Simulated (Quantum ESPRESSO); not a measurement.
Zone-centre phonon calculation of Ti (P-1, 2 atoms in the cell) at several settings

```
Ti
1.0
    2.93573     0.00000     0.00000
   -1.46786     2.54242     0.00000
    0.00000     0.00000     4.64086
Ti
2
Direct
  0.30838   0.64346   0.25201
  0.69162   0.35654   0.74799
```

Base: LDA (PZ), GBRV 1.5 ultrasoft (LDA) pseudopotentials (Quantum ESPRESSO 7.5). Its settings: ecutwfc = 50 Ry; ecutrho = 400 Ry; occupations = smearing; smearing = cold; degauss = 0.0147 Ry; potentials = {Ti: ti_lda_v1.4.uspp.F.UPF}; K_POINTS = automatic 9 9 5 0 0 0; conv_thr = 1e-09 Ry; mixing_beta = 0.7. Starting volume 17.32 Å³ per atom.

Each line gives the change from the base single point and the result:

- K_POINTS: automatic 9 9 5 0 0 0 → automatic 5 5 3 0 0 0; ph.x.tr2_ph: default → 1e-14; ph.x.fildyn: default → dyn.G; dynmat.x.fildyn: default → dyn.G; dynmat.x.asr: default → simple: pressure -8.11 GPa; largest force (vector length) 0.212 eV/Å; zone-centre frequencies (cm⁻¹; negative means imaginary) 0, 0, 0, 110, 130, 195.
- ph.x.tr2_ph: default → 1e-14; ph.x.fildyn: default → dyn.G; dynmat.x.fildyn: default → dyn.G; dynmat.x.asr: default → simple: zone-centre frequencies (cm⁻¹; negative means imaginary) 0, 0, 0, 111, 123, 163.
- ecutwfc: 50 Ry → 35 Ry; ecutrho: 400 Ry → 280 Ry; ph.x.tr2_ph: default → 1e-14; ph.x.fildyn: default → dyn.G; dynmat.x.fildyn: default → dyn.G; dynmat.x.asr: default → simple: pressure -8.38 GPa; largest force (vector length) 0.191 eV/Å; zone-centre frequencies (cm⁻¹; negative means imaginary) 0, 0, 0, 111, 123, 164.

The starting cell comes from a database of computed structures (which also holds hypothetical and non-ambient phases and stackings), without a prior relaxation at this level. Its atoms were displaced at random from the sites of space group no. 194. Spin polarisation is off. In the base run, with a pressure of about -8 GPa the cell is away from its equilibrium volume at this level.

Frequencies and response belong to this unrelaxed cell, and polar modes hold no LO-TO splitting.
